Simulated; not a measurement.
```xyz
18
Lattice="2.7866 0.0000 0.0000 -1.3933 2.4133 0.0000 0.0000 0.0000 41.1593" Properties=species:S:1:pos:R:3 pbc="T T T"
Pd     0.0000     0.0000     0.0035
Pd     0.0000     3.2177     2.2947
Pd     0.0000     1.6089     4.5733
Pd     0.0000     0.0000     6.8518
Pd     0.0000     3.2177     9.1431
Pd     0.0000     0.0000    11.4331
Pd     0.0000     1.6089    13.7232
Pd     0.0000     0.0000    16.0145
Pd     0.0000     3.2177    18.2930
Pd     0.0000     1.6089    20.5715
Pd     0.0000     0.0000    22.8628
Pd     0.0000     1.6089    25.1529
Pd     0.0000     3.2177    27.4430
Pd     0.0000     1.6089    29.7343
Pd     0.0000     0.0000    32.0128
Pd     0.0000     3.2177    34.2913
Pd     0.0000     1.6089    36.5826
Pd     0.0000     3.2177    38.8727
```

Level of theory: PBE (plane waves to 420 eV, PAW). No spin–orbit coupling. Its k-point mesh 27×27×3, Fermi–Dirac width 0.1 eV.

### Question
Which polytype is this, and how does it compare with the cubic form?

### Answer
Pd 18R (hccchc), stacking ACBACABACBABCBACBC, hexagonality 33 %, space group R-3m (a stacking that need not occur in nature); +10 meV/atom against 3C, layer spacing over a = 0.8206 (ideal 0.8165).
